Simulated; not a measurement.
In(As,Sb): In2AsSb

A 16-atom cell of In(As,Sb) started in the zinc blende structure, site fractions As 0.500, Sb 0.500, short-range order -0.17 in the first shell of the mixed sites (0 is random, a negative value favours unlike neighbours), space group Ima2 at the end, an ordered arrangement that its symmetry holds.

The mixing enthalpy is taken against the end members in the zinc blende type, relaxed in the same cell and mesh.

All values below come from PBE (plane waves to 420 eV, PAW). No spin–orbit coupling; with elements this heavy it can move edges by tenths of an eV. Its k-point mesh 4×4×4, Fermi–Dirac width 0.01 eV.

volume per atom: 33.01 Å³
As–In bonds: 2.723 Å on average, from 2.683 to 2.755 (16)
In–Sb bonds: 2.836 Å on average, from 2.816 to 2.862 (16)
mixing enthalpy per site of the mixed sublattice: 46 meV
departure of the mean lattice parameter from Vegard's line: under 0.15 %, inside the noise of the relaxations
PBE gap over the mesh and listed points off it: closed or nearly so

```
CELL_PARAMETERS angstrom
     -0.00436     6.41526     6.41622
      6.41186     0.00000     6.41186
      6.41622     6.41526    -0.00436
ATOMIC_POSITIONS crystal
  In 0.98522 0.00489 0.00500
  In 0.99053 0.99173 0.50937
  In 0.00500 0.50489 0.98522
  In 0.99053 0.50838 0.50937
  In 0.50937 0.00838 0.99053
  In 0.51064 0.99558 0.49819
  In 0.50937 0.49173 0.99053
  In 0.49819 0.49558 0.51064
  Sb 0.12570 0.12430 0.12570
  Sb 0.12446 0.12508 0.62538
  Sb 0.12570 0.62430 0.12570
  As 0.12666 0.62507 0.62320
  As 0.62320 0.12507 0.12666
  As 0.62503 0.12497 0.62503
  Sb 0.62538 0.62508 0.12446
  As 0.62503 0.62497 0.62503
```
